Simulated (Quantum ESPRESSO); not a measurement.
Quick settings and what they miss: CaCo₂As₂ (I4/mmm, 5 atoms in the cell)

Self-consistent single point.

```yaml
crystal:
  lattice:
    - [2.02440, -2.02440, 5.09748]
    - [2.02440, 2.02440, 5.09748]
    - [-2.02440, -2.02440, 5.09748]
  atoms:
    - { symbol: Ca, position: [0.00000, 0.00000, 0.00000] }
    - { symbol: Co, position: [0.50000, 0.25000, 0.75000], spin: 3.0 }
    - { symbol: Co, position: [0.50000, 0.75000, 0.25000], spin: 3.0 }
    - { symbol: As, position: [0.00000, 0.36348, 0.36348] }
    - { symbol: As, position: [0.00000, 0.63652, 0.63652] }
```
(The spins are starting values, not results.)

Level of theory: PBEsol, PSlibrary ultrasoft (PBE) pseudopotentials (plane waves; Quantum ESPRESSO 7.5).

Base settings: ecutwfc = 50 Ry; ecutrho = 300 Ry; occupations = smearing; smearing = gauss; degauss = 0.0099958 Ry; nspin = 2; input_dft = pbesol; K_POINTS = automatic 6 6 6 0 0 0; conv_thr = 1e-10 Ry; mixing_beta = 0.3.

Tight run (finer mesh or higher cutoff; not a proven limit): ecutwfc: 50 Ry → 70 Ry; ecutrho: 300 Ry → 420 Ry; conv_thr: 1e-10 Ry → 7.3e-11 Ry; K_POINTS: automatic 6 6 6 0 0 0 → automatic 9 9 9 0 0 0. It gave Fermi level (on the code's own zero) 10.47 eV; pressure -4.92 GPa; largest force (vector length) 0.005 eV/Å; size of the cell's spin moment 1.39 μB; site moments (μB, in the program's spheres or projections) Ca 0.01, Co 0.69, Co 0.69, As 0.00, As 0.00.

Quick runs, as changes from the base:
- A: the base itself
- B: ecutwfc: 50 Ry → 44 Ry; ecutrho: 300 Ry → 264 Ry; smearing: gauss → cold; degauss: 0.0099958 Ry → 0.0147 Ry; input_dft: pbesol → default; pseudopotentials: {Ca: Ca.pbe-spn-rrkjus_psl.1.0.0.UPF, Co: Co.pbe-n-rrkjus_psl.1.0.0.UPF, As: As.pbe-n-rrkjus_psl.1.0.0.UPF} → {Ca: Ca.pz-spn-rrkjus_psl.1.0.0.UPF, Co: Co.pz-n-rrkjus_psl.1.0.0.UPF, As: As.pz-n-rrkjus_psl.1.0.0.UPF}; K_POINTS: automatic 6 6 6 0 0 0 → automatic 2 2 2 0 0 0 [LDA (PZ)]
- C: ecutwfc: 50 Ry → 40 Ry; ecutrho: 300 Ry → 240 Ry

Energies are extrapolated to zero smearing width, which holds to low order in the width alone (under cold and Methfessel-Paxton smearing the free energy itself is taken).

Dashes: energy of B, another energy zero.

† marks runs with another functional, U, potentials or spin treatment: their distance from the tight run is not a convergence error alone.

The count of work is k-points × plane waves × bands × iterations; it is no time. Core times come from one kind of shared machine and are given to one figure; runs under 30 s give none.

The starting cell comes from a database of computed structures (which also holds hypothetical and non-ambient phases and stackings), without a prior relaxation at this level. Its lattice was rescaled by a random factor within 2.5 % of one. The moments shrank to a small part of their start, a low-spin state that need not be the lowest. In the base run, with a pressure of about -5 GPa the cell is away from its equilibrium volume at this level.

```
run  energy less tight (meV/atom)  pressure less tight (GPa)  largest miss in a force vector (eV/Å)  size of the net moment less tight (μB/atom)  count of work / tight  core time / tight (rough)
---  ----------------------------  -------------------------  -------------------------------------  -------------------------------------------  ---------------------  -------------------------
A                             8.7                      -0.52                                  0.020                                        -0.01                   0.22                        0.2
B†                              –                      -5.92                                  1.110                                        -0.14                  0.028                       0.05
C                            31.6                      -0.38                                  0.024                                        -0.01                   0.17                        0.2
```

Among the runs at the tight run's level, the energy misses run from 8.7 to 31.6 meV/atom.

Left out of this page: 3 runs of the series outside the window shown, repeating another row's setting, or not comparable.
